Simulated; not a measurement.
Take InAgTe$_{2}$ in the chalcopyrite structure (space group I-42d, No. 122; a = 6.354 Å, c = 12.637 Å) as the base. Axes: x, y, z lie along a, b, c of the conventional cell.

Calculations: DFT with LDA, PAW potentials and a 420 eV plane-wave cutoff, spin-orbit coupling left out.

Before the change:

```
Property                         Value
-----------------------------  -------
Shortest interatomic distance  2.709 Å
Pressure                       0.0 GPa
```

One thing is altered: uniaxial strain ε_xx = −3.00 %, all other strain components held at zero, atoms relaxed at fixed cell.

### Question
What does the calculation give for the shortest interatomic distance, pressure, valence-band top at Γ, energy relative to the base and largest internal atomic displacement after the change?

### Answer
The shortest interatomic distance decreases by 0.029 Å (2.709 Å → 2.680 Å); the pressure (mean of the normal stresses, compression positive) goes from zero to 1.6 GPa; the valence-band top at Γ (three highest levels, from the VBM) comes out as 0.00, -0.04, -0.11 eV; the energy increases by 5.7 meV/atom; the largest internal atomic displacement comes out as 0.013 Å.

Spin-orbit coupling, missing from the scalar runs, can matter with Te. The levels and masses belong to the bands next to the band gap. Whether these cells are dynamically stable was not tested. All final runs are without spin polarisation. Gaps under 0.05 eV, about the width of the smearing, are given as zero.
